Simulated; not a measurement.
Defect migration in MgF2 (Pnnm): F vacancy, charge state +1. The step: one F atom jumps into the vacancy from a nearby F site; the atom moves 2.69 Å along (0.47, -0.10, 0.47) of the unit cell; the moving atom starts with neighbours F at 2.55; Mg at 1.98, 2 Mg at 2.05 Å and ends with Mg at 1.98, Mg at 2.05, Mg at 2.09 Å. A PBE band (plane-wave PAW, the Γ point alone, 72 host sites, 27 SCF runs with any check of the saddle's order, static, no finite-size correction) gives a forward barrier of 0.70 eV. The saddle point's order was not checked. The charge state is imposed; whether it is stable for some Fermi level was not computed. Forms of the defect that were not tried may lie lower.

Single points at the band's start and saddle point can refine it. Rough cost of one point, in units of the band's mean SCF on the same machine:

| Level | Cost of one point |
|---|---|
| PBE, a 2×2×2 k-point mesh shifted by half a step | about 9 |
| HSE06, Γ point alone | about 20 |

**Question.** Which of these move the barrier by more than 0.1 eV, and how far does each move it?

**Answer.** Not one does. PBE, a 2×2×2 k-point mesh shifted by half a step: 0.00 eV; HSE06, Γ point alone: +0.04 eV. Each functional is compared with PBE at the same k-points.

The program is a code for electronic structure.
